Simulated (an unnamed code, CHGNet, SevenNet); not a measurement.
# MoGe2 (I4/mmm, No. 139; start mp-10201): lattice parameter c by level of theory

No measured value is used here.

```csv
level (code),value (Å)
CHGNet 0.3.0 (CHGNet),8.310
CHGNet-r²SCAN (CHGNet),7.977
SevenNet-0 (SevenNet),8.302
LDA (unnamed code),8.131
PBE (unnamed code),(withheld)
PBEsol (unnamed code),8.189
PBE-D3(BJ) (unnamed code),8.193
PBE-D4 (unnamed code),(withheld)
```

### Question
Fill in the missing entries.

### Answer

- PBE (unnamed code), value (Å): 8.289
- PBE-D4 (unnamed code), value (Å): 8.205

CHGNet 0.3.0, CHGNet-r²SCAN, SevenNet-0, LDA, PBE, PBEsol, PBE-D3(BJ), PBE-D4: the relaxation could not lower the start's symmetry, so the cell can be a saddle point above a distorted one. The unnamed code's density-functional and Hartree–Fock values are scalar-relativistic unless marked +SOC, with PAW data made under PBE.

Machine-learned potentials (CHGNet 0.3.0, CHGNet-r²SCAN, SevenNet-0) are trained on DFT data, which may include these solids.

A start named mp-… is a Materials Project structure, which can be a computed phase never made.
